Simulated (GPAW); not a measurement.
## σxx against uniaxial strain in zinc-blende BN (space group 216): C11 (GPAW, PBEsol)

```yaml
crystal:
  lattice:
    - [0.00000, 1.80309, 1.80309]
    - [1.77605, 0.00000, 1.80309]
    - [1.77605, 1.80309, 0.00000]
  atoms:
    - { symbol: B, position: [0.00000, 0.00000, 0.00000] }
    - { symbol: N, position: [0.75000, 0.75000, 0.75000] }
```

Computed with PBEsol, GPAW PAW datasets PBEsol (made by gpaw-setup) (plane waves; GPAW). Settings: mode = pw; ecut = 1040 eV; xc = PBEsol; kpts = 18 18 18; mesh shift (steps) = 0 0 0; occupations.name = fermi-dirac; occupations.width = 0.01 eV; nbands = -8; convergence.density = 1e-06 e/electron; convergence.energy = 1e-06 eV/electron; convergence.bands = -6; symmetry.symmorphic = false; symmetry.tolerance = 0.0005; maxiter = 120. The cell above is the first row's. The rows stretch one cube axis (x) by the strain ε and hold the other two. Stress is positive in tension. In all rows fractional positions and the k mesh are held.

| ε (%) | σxx (GPa) |
|---|---|
| -1.5 | -11.95 |
| -1.0 | -7.87 |
| -0.5 | -3.84 |
| 0.0 | 0.16 |
| 0.5 | 4.10 |
| 1.0 | 8.01 |
| 1.5 | 11.87 |
| 2.0 | ? |

The 7 complete rows are fitted with a parabola, σxx against ε. Least squares gives σxx = 0.155 + 7.9400·ε - 0.0867·ε². Residuals (row less fit): 0.000, 0.002, -0.003, 0.005, -0.003, 0.002, 0.000; standard error 0.004 (degrees of freedom: 4). The slope at ε = 0, 7.9400 GPa per cent, gives C11 ≈ 100 × 7.9400 = 794 GPa, for the static lattice.

**Question.** What does the fit predict for σxx at ε = 2.0, and how far is the calculated value from it?

**Answer.** σxx = 0.155 + 7.9400 × 2.0 - 0.0867 × 2.0² = 15.688 GPa. The calculation gives 15.68 GPa, 0.008 GPa below the prediction (under 0.05 % of the range of σxx in the table). The row lies outside the fitted rows, so this is an extrapolation. From the scatter of the fitted rows alone, a prediction at this place has a standard error of 0.007 GPa, so the miss is 1.2 times that.

Carrying the step between the two nearest rows on in a straight line would have given 15.73, off by 0.05; series whose last step already gives the withheld value aren't shown. The reference cell has the volume at which an earlier scan in this program and functional put its minimum by a fit. The runs keep the symmetry of the cell, so they don't test it for distortions. The unstrained cell stands at a pressure of -0.16 GPa, and the constants belong to that pressure. By symmetry this strain leaves no force on the atoms; the largest in the rows is 0.000 eV/Å. Cutoffs and mesh are single choices, not tested for convergence of this quantity. Series with a scatter that would blur these digits, or in which a gap closes, are not shown. Strain series were run only where this level's volume lies within 10 % of a first guess from the measured size.
